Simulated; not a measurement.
Converging the k-point mesh at a smearing width of 0.3 eV: Ni3Si (P4mm, 4 atoms in the cell)

```
Ni3Si
1.0
    3.52755     0.00000     0.00000
    0.00000     3.52755     0.00000
    0.00000     0.00000     3.52755
Si Ni
1 3
Direct
  0.00000   0.00000   0.01417
  0.00000   0.50000   0.50000
  0.50000   0.00000   0.50000
  0.50000   0.50000   0.00000
```

Method: PBE (plane waves, PAW).

Base settings: basis.ecutwfc = 420 eV; kpoints.mp_grid.grid = 9 9 9; hamiltonian.xc = pbe; hamiltonian.pseudopotentials = {kind: paw} (the program's default PAW files); scf.occupations.method = gaussian; scf.occupations.width = 0.1 eV.

In this ladder: scf.occupations.width = 0.3 eV.

Only quantities that move along the ladder and can be compared are tabulated.

The count of work is k-points × plane waves × bands × iterations; it is no time. Core times come from one kind of shared machine, to one figure; runs under 30 s give none.

The starting cell has typed, rounded lattice constants, without a prior relaxation at this level. Its lattice was rescaled by up to half a per cent. One atom was moved a little off its site on purpose. Spin polarisation is off. In the base run, with a pressure of about -4 GPa the cell is away from its equilibrium volume at this level. The program's pressure includes its estimate of the finite-basis (Pulay) stress.

```csv
kpoints.mp_grid.grid,free energy less the last step's (meV/atom),pressure (GPa),largest difference of a force vector from the last step's (eV/Å),count of work / last,core time / last (rough)
3 3 3,29.99,-2.27,0.010,0.0056,–
4 4 4,-5.20,-3.32,0.001,0.019,–
5 5 5,-2.38,-3.44,0.002,0.019,–
6 6 6,1.01,-3.35,0.002,0.043,–
7 7 7,-0.24,-3.42,0.001,0.043,–
9 9 9,0.11,-3.41,0.000,0.080,–
10 10 10,-0.01,-3.42,0.000,0.13,–
12 12 12,0.01,-3.42,0.000,0.21,0.2
18 18 18,0.00,-3.42,0.000,0.59,0.6
22 22 22,0.00,-3.42,0.000,1.0,1
```

Coarsest kpoints.mp_grid.grid that holds the free energy within 0.5 meV/atom of the last step, with all finer ones: 7 7 7, at 0.043 of the last step's count of work; the step before is off by 1.0 meV/atom.

Coarsest kpoints.mp_grid.grid that holds the pressure within 1 GPa of the last step, with all finer ones: 4 4 4, at 0.019 of the last step's count of work; the step before is off by 1.1 GPa.

Coarsest kpoints.mp_grid.grid that holds the forces within 0.005 eV/Å of the last step, with all finer ones: 4 4 4, at 0.019 of the last step's count of work; the step before is off by 0.010 eV/Å.

Keys are those of the program.
